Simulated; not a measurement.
Start of a relaxation of (GaAs)4/(CuI)8 zinc blende (110) superlattice on CuI:

```yaml
crystal:
  lattice:
    - [4.29921, 0.00000, 0.00000]
    - [0.00000, 6.08000, 0.00000]
    - [0.00000, 0.00000, 25.00188]
  atoms:
    - { symbol: Ga, position: [0.00000, 0.00000, 0.00000] }
    - { symbol: As, position: [0.50000, 0.25000, 0.00000] }
    - { symbol: Ga, position: [0.50000, 0.50000, 0.07804] }
    - { symbol: As, position: [0.00000, 0.75000, 0.07804] }
    - { symbol: Ga, position: [0.00000, 0.00000, 0.15609] }
    - { symbol: As, position: [0.50000, 0.25000, 0.15609] }
    - { symbol: Ga, position: [0.50000, 0.50000, 0.23413] }
    - { symbol: As, position: [0.00000, 0.75000, 0.23413] }
    - { symbol: Cu, position: [0.00000, 0.00000, 0.31615] }
    - { symbol: I, position: [0.50000, 0.25000, 0.31615] }
    - { symbol: Cu, position: [0.50000, 0.50000, 0.40212] }
    - { symbol: I, position: [0.00000, 0.75000, 0.40212] }
    - { symbol: Cu, position: [0.00000, 0.00000, 0.48810] }
    - { symbol: I, position: [0.50000, 0.25000, 0.48810] }
    - { symbol: Cu, position: [0.50000, 0.50000, 0.57408] }
    - { symbol: I, position: [0.00000, 0.75000, 0.57408] }
    - { symbol: Cu, position: [0.00000, 0.00000, 0.66006] }
    - { symbol: I, position: [0.50000, 0.25000, 0.66006] }
    - { symbol: Cu, position: [0.50000, 0.50000, 0.74603] }
    - { symbol: I, position: [0.00000, 0.75000, 0.74603] }
    - { symbol: Cu, position: [0.00000, 0.00000, 0.83201] }
    - { symbol: I, position: [0.50000, 0.25000, 0.83201] }
    - { symbol: Cu, position: [0.50000, 0.50000, 0.91799] }
    - { symbol: I, position: [0.00000, 0.75000, 0.91799] }
```

Method: PBE (plane waves to 420 eV, PAW). Spin–orbit coupling is left out. Its k-point mesh 7×5×2, Fermi–Dirac width 0.01 eV.

Held fixed: cell quantities a, b, angles; free forces relaxed under 0.02 eV/Å.

### Question
What does it relax into, and how much energy is released?

### Answer
The energy falls by 0.957 eV, and the end has space group Pmn2_1, which the start had and the run cannot lower.

```yaml
crystal:
  lattice:
    - [4.29921, 0.00000, 0.00000]
    - [0.00000, 6.08000, 0.00000]
    - [0.00000, 0.00000, 25.26555]
  atoms:
    - { symbol: Ga, position: [0.00000, 0.02558, 0.00857] }
    - { symbol: As, position: [0.50000, 0.24711, 0.99631] }
    - { symbol: Ga, position: [0.50000, 0.49064, 0.07650] }
    - { symbol: As, position: [0.00000, 0.73261, 0.07814] }
    - { symbol: Ga, position: [0.00000, 0.99064, 0.15763] }
    - { symbol: As, position: [0.50000, 0.23261, 0.15600] }
    - { symbol: Ga, position: [0.50000, 0.52558, 0.22557] }
    - { symbol: As, position: [0.00000, 0.74711, 0.23782] }
    - { symbol: Cu, position: [0.00000, 0.97694, 0.31251] }
    - { symbol: I, position: [0.50000, 0.24830, 0.32001] }
    - { symbol: Cu, position: [0.50000, 0.50473, 0.40419] }
    - { symbol: I, position: [0.00000, 0.75532, 0.40441] }
    - { symbol: Cu, position: [0.00000, 0.00407, 0.48938] }
    - { symbol: I, position: [0.50000, 0.25477, 0.48944] }
    - { symbol: Cu, position: [0.50000, 0.50493, 0.57445] }
    - { symbol: I, position: [0.00000, 0.75499, 0.57462] }
    - { symbol: Cu, position: [0.00000, 0.00493, 0.65969] }
    - { symbol: I, position: [0.50000, 0.25499, 0.65952] }
    - { symbol: Cu, position: [0.50000, 0.50407, 0.74475] }
    - { symbol: I, position: [0.00000, 0.75477, 0.74470] }
    - { symbol: Cu, position: [0.00000, 0.00473, 0.82994] }
    - { symbol: I, position: [0.50000, 0.25532, 0.82972] }
    - { symbol: Cu, position: [0.50000, 0.47694, 0.92163] }
    - { symbol: I, position: [0.00000, 0.74830, 0.91412] }
```
